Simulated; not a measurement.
## What Ta on a In site does to InSb

Start from a 16-atom supercell of InSb in the rock salt structure (space group Fm-3m, No. 225; a = 6.088 Å) at its relaxed geometry.

The change: a neutral Ta on a In site, atoms relaxed at fixed cell.

Level of theory: DFT with r2SCAN, PAW potentials and a 500 eV plane-wave cutoff, without spin polarisation or spin-orbit coupling, so a magnetic moment on Ta was not tried. Settings: 5×5×5 k-points, 0.05 eV Fermi–Dirac smearing.

| quantity | base | changed | shift |
|---|---|---|---|
| energy gained by relaxation | – | 0.75 eV | – |
| largest displacement of a host atom from its site in the perfect cell | – | 0.21 Å | – |
| mean distance from the defect site to its nearest host atoms | 3.04 Å | 2.83 Å | -0.21 Å |

Final structure:

```
TaIn7Sb8
1.0
    0.00000     6.08800     6.08800
    6.08800     0.00000     6.08800
    6.08800     6.08800     0.00000
Sb Ta In
8 1 7
Direct
  0.00000   0.00000   0.00000
  0.01728   0.01728   0.48272
  0.01728   0.48272   0.01728
  0.01728   0.48272   0.48272
  0.48272   0.01728   0.01728
  0.48272   0.01728   0.48272
  0.48272   0.48272   0.01728
  0.50000   0.50000   0.50000
  0.25000   0.25000   0.25000
  0.25000   0.25000   0.75000
  0.25000   0.75000   0.25000
  0.25000   0.75000   0.75000
  0.75000   0.25000   0.25000
  0.75000   0.25000   0.75000
  0.75000   0.75000   0.25000
  0.75000   0.75000   0.75000
```

Small neutral supercell, no image correction; dilute-limit values will differ. Relaxations keep the symmetry of their start, so a distortion to a lower symmetry or another phase is not found. This is not the ambient-pressure structure of InSb.
